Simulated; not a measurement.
**ZnSiP2: response to strain**

Consider ZnSiP₂ in the chalcopyrite structure (space group I-42d, No. 122; a = 5.306 Å, c = 10.380 Å). Axes: x, y, z lie along a, b, c of the conventional cell.

Strains are applied to the cell and any free atomic positions relax; under biaxial strain the out-of-plane vector relaxes too.

Computed with an electronic-structure code, LDA, PAW, cutoff 420 eV, without spin-orbit coupling.

Notes on the quantities. energy relative to the base: free energy F.

```tsv
biaxial strain, plane normal [001], relaxed out of plane (%)	energy relative to the base (meV/atom)
-3	16.6
-2.25	9.1
-1.5	4.0
-0.75	?
0	0.0
```

Q: Fit ΔE = Aε² + Bε³ (ε in %) to the rows shown and predict the withheld row.

A: Least squares on the printed values gives A = 1.68 and B = -0.054 meV/atom (largest residual 0.0 meV/atom); this predicts 1.0 meV/atom, and the run gives 1.0 meV/atom, in agreement.

Whether these cells are dynamically stable was not tested.
